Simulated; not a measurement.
## Au on the S site in monolayer 1H WS2

All values below come from PBE, PAW (plane waves to 420 eV). Cell and caveats: 48-site cell; 3×3×1 Γ-centred k-points; start: the S site; no spin–orbit coupling; not converged in cell size.

Neighbours after relaxation, in Å: of the Au atom: W 2.72, W 2.74, W 2.77.

| charge | moment (μB) | largest move off a lattice site (Å) |
|---|---|---|
| 0 | 1.0 | 0.42 |

All states together cost around 4 core-hours (rough).
